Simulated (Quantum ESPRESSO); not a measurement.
**A self-consistent single point of Ta2H (P-4m2, 3 atoms in the cell) with Quantum ESPRESSO**

Method of the run: PBEsol, PseudoDojo standard norm-conserving (PBESOL) pseudopotentials (plane waves; Quantum ESPRESSO 7.5).

Input as run:

```fortran
&control
   calculation = 'scf'
   outdir = './work'
   pseudo_dir = './'
   tprnfor = .true.
   tstress = .true.
/
&system
   ibrav = 6
   celldm(1) = 6.3729879717
   celldm(3) = 1.011169954099
   nat = 3
   ntyp = 2
   ecutwfc = 75
   occupations = 'smearing'
   smearing = 'marzari-vanderbilt'
   degauss = 0.0036749
/
&electrons
   conv_thr = 1.0d-9
   mixing_beta = 0.3
/
ATOMIC_SPECIES
Ta   180.9479  Ta.upf
H      1.0080  H.upf
ATOMIC_POSITIONS crystal
Ta    0.5000000000    0.0000000000    0.7413200000
Ta    0.0000000000    0.5000000000    0.2586800000
H     0.0000000000    0.0000000000    0.0000000000
K_POINTS automatic
8 8 8  0 0 0
```

Output (repeated stretches shortened):

```
     G-vector sticks info
     --------------------
     sticks:   dense  smooth     PW     G-vecs:    dense   smooth      PW
     Sum         973     973    293                22943    22943    3823

     bravais-lattice index     =            6
     lattice parameter (alat)  =       6.3730  a.u.
     unit-cell volume          =     261.7300 (a.u.)^3
     number of atoms/cell      =            3
     number of atomic types    =            2
     number of electrons       =        27.00
     number of Kohn-Sham states=           18
     kinetic-energy cutoff     =      75.0000  Ry
     charge density cutoff     =     300.0000  Ry
     scf convergence threshold =      1.0E-09
     mixing beta               =       0.3000
     number of iterations used =            8  plain     mixing
     Exchange-correlation= PBESOL
                           (   1   4  10   8   0   0   0)

     crystal axes: (cart. coord. in units of alat)
               a(1) = (   1.000000   0.000000   0.000000 )
               a(2) = (   0.000000   1.000000   0.000000 )
               a(3) = (   0.000000   0.000000   1.011170 )

     reciprocal axes: (cart. coord. in units 2 pi/alat)
               b(1) = (  1.000000  0.000000  0.000000 )
               b(2) = (  0.000000  1.000000  0.000000 )
               b(3) = (  0.000000  0.000000  0.988953 )

     ./Ta.upf
     Pseudo is Norm-conserving + core correction, Zval = 13.0
     Using radial grid of 1432 points,  8 beta functions with:

     ./H.upf
     Pseudo is Norm-conserving, Zval =  1.0
     Using radial grid of 1180 points,  3 beta functions with:

     atomic species   valence    mass     pseudopotential
     Ta               13.00   180.94790     Ta( 1.00)
     H                 1.00     1.00800     H ( 1.00)

      8 Sym. Ops. (no inversion) found

   Cartesian axes

     site n.     atom                  positions (alat units)
         1        Ta     tau(   1) = (   0.5000000   0.0000000   0.7496005  )
         2        Ta     tau(   2) = (   0.0000000   0.5000000   0.2615694  )
         3        H      tau(   3) = (   0.0000000   0.0000000   0.0000000  )

     number of k points=    75  Marzari-Vanderbilt smearing, width (Ry)=  0.0037
                       cart. coord. in units 2pi/alat
        k(    1) = (   0.0000000   0.0000000   0.0000000), wk =   0.0039062
        k(    2) = (   0.0000000   0.0000000   0.1236192), wk =   0.0078125
        k(    3) = (   0.0000000   0.0000000   0.2472384), wk =   0.0078125
   [... 72 lines left out ...]

     Dense  grid:    22943 G-vectors     FFT dimensions: (  36,  36,  36)

     Initial potential from superposition of free atoms

     starting charge      26.9983, renormalised to      27.0000

     Self-consistent Calculation

     iteration #  1     ecut=    75.00 Ry     beta= 0.30
     Davidson diagonalization with overlap
     ethr =  1.00E-02,  avg # of iterations =  2.4

     Threshold (ethr) on eigenvalues was too large:
     Diagonalizing with lowered threshold

     Davidson diagonalization with overlap
     ethr =  3.48E-04,  avg # of iterations =  2.4

     total energy              =    -261.51515601 Ry
     estimated scf accuracy    <       0.10428524 Ry

     iteration #  2     ecut=    75.00 Ry     beta= 0.30
     Davidson diagonalization with overlap
     ethr =  3.86E-04,  avg # of iterations =  2.1

     total energy              =    -261.50320646 Ry
     estimated scf accuracy    <       0.03063862 Ry

     iteration #  3     ecut=    75.00 Ry     beta= 0.30
     Davidson diagonalization with overlap
     ethr =  1.13E-04,  avg # of iterations =  2.4

     total energy              =    -261.50962370 Ry
     estimated scf accuracy    <       0.00126478 Ry

   [... 6 blocks of this kind left out ...]

     iteration # 10     ecut=    75.00 Ry     beta= 0.30
     Davidson diagonalization with overlap
     ethr =  4.22E-11,  avg # of iterations =  3.1

     total energy              =    -261.50983469 Ry
     estimated scf accuracy    <          3.0E-09 Ry

     iteration # 11     ecut=    75.00 Ry     beta= 0.30
     Davidson diagonalization with overlap
     ethr =  1.11E-11,  avg # of iterations =  2.3

     End of self-consistent calculation

          k = 0.0000 0.0000 0.0000 (  2913 PWs)   bands (ev):

   -50.0007 -49.8499 -16.7098 -16.7025 -16.7025 -16.0231 -16.0231 -16.0160
     7.4353  12.4368  13.5953  17.6494  17.6494  17.9158  20.4711  20.6965
    22.0040  23.3429

          k = 0.0000 0.0000 0.1236 (  2870 PWs)   bands (ev):

   -49.9944 -49.8549 -16.7065 -16.6776 -16.6776 -16.0676 -16.0466 -16.0466
     7.6809  12.6036  13.7950  17.6117  17.6117  18.0657  19.5059  20.9897
    21.9097  21.9098

   [... 73 blocks of this kind left out ...]

     the Fermi energy is    17.3920 ev

!    total energy              =    -261.50983469 Ry
     estimated scf accuracy    <          7.9E-11 Ry
     smearing contrib. (-TS)   =      -0.00005227 Ry
     internal energy E=F+TS    =    -261.50978242 Ry

     The total energy is F=E-TS. E is the sum of the following terms:
     one-electron contribution =     -36.79932369 Ry
     hartree contribution      =      30.50898545 Ry
     xc contribution           =     -59.54191598 Ry
     ewald contribution        =    -195.67752820 Ry

     convergence has been achieved in  11 iterations

     Forces acting on atoms (cartesian axes, Ry/au):

     atom    1 type  1   force =     0.00000000    0.00000000   -0.00190405
     atom    2 type  1   force =     0.00000000    0.00000000    0.00190405
     atom    3 type  2   force =     0.00000000    0.00000000    0.00000000

     Total force =     0.002693     Total SCF correction =     0.000040

          total   stress  (Ry/bohr**3)                   (kbar)     P=      -44.81
  -0.00028086   0.00000000   0.00000000          -41.32        0.00        0.00
   0.00000000  -0.00028086   0.00000000            0.00      -41.32        0.00
   0.00000000   0.00000000  -0.00035206            0.00        0.00      -51.79

   JOB DONE.
```

The run converged in 11 iterations.

The starting cell comes from a database of computed structures (which also holds hypothetical and non-ambient phases and stackings), without a prior relaxation at this level. Spin polarisation is off. With a pressure of about -4 GPa the cell is away from its equilibrium volume at this level.

Cost on one core of a shared machine: roughly 70 s.
